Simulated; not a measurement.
A calculation on MoSi2 (P6₂22, No. 180, 9 atoms in the cell; start mp-8938; a measured phase of this formula has another space group) returned lattice constant a 4.613 Å, lattice parameter c 6.609 Å, equilibrium volume per atom 13.53 Å³/atom.

**Question.** Which level of theory produced these numbers?
(A) PBE
(B) r²SCAN
(C) r²SCAN+rVV10
(D) r²SCAN-D4

**Answer.** A, PBE

The others give: r²SCAN-D4 4.569 Å, 6.560 Å, 13.18 Å³/atom; r²SCAN+rVV10 4.577 Å, 6.569 Å, 13.24 Å³/atom; r²SCAN 4.584 Å, 6.577 Å, 13.30 Å³/atom.

Unless a cell is named, each level is at its own relaxed cell (PBE 13.53, r²SCAN 13.30, r²SCAN-D4 13.18, r²SCAN+rVV10 13.24 Å³/atom).

Caveats: the relaxation could not lower the start's symmetry, so the cell can be a saddle point above a distorted one (r²SCAN-D4, r²SCAN+rVV10, r²SCAN, PBE). The program's density-functional and Hartree–Fock values are scalar-relativistic unless marked +SOC, with PAW data made under PBE.

A start named mp-… is a Materials Project structure, which need not be a measured phase.
